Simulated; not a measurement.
Rock-salt ZnS (model structure), treated with HSE06 (plane waves, PAW).

Settings: plane-wave cutoff 500 eV, 8×8×8 k mesh, Fermi–Dirac smearing 0.05 eV, scalar-relativistic PAW data made under PBE.

Cell (relaxed at this level):

ZnS is modelled in the cubic space group Fm-3m (No. 225), the rock salt structure, Pearson symbol cF8. Cell: a = b = c = 5.0776 Å, α = β = γ = 90.00°. Zn on 4a is surrounded by 6 S at 2.539 Å (octahedral). S on 4b has 6 Zn at 2.539 Å (octahedral). (Neighbours: up to the widest gap in distance over summed covalent radii, below 1.35, at either atom; cation-cation and far metal-metal contacts left out.)
(The calculation used a cell of 2 atoms; values per cell refer to that cell.)

Predict the band gap.


band gap: 0.75 eV (on the SCF k mesh)

Note: exact exchange on metals is sensitive to the k mesh and can open a false gap; the relaxation could raise the start's symmetry but not lower it, so the cell can be a saddle point.

Computed values are for the static lattice.

A model structure was made by putting elements into a prototype or built by hand; it is no filed structure, need not be a known phase, and can be a saddle point held by its symmetry.
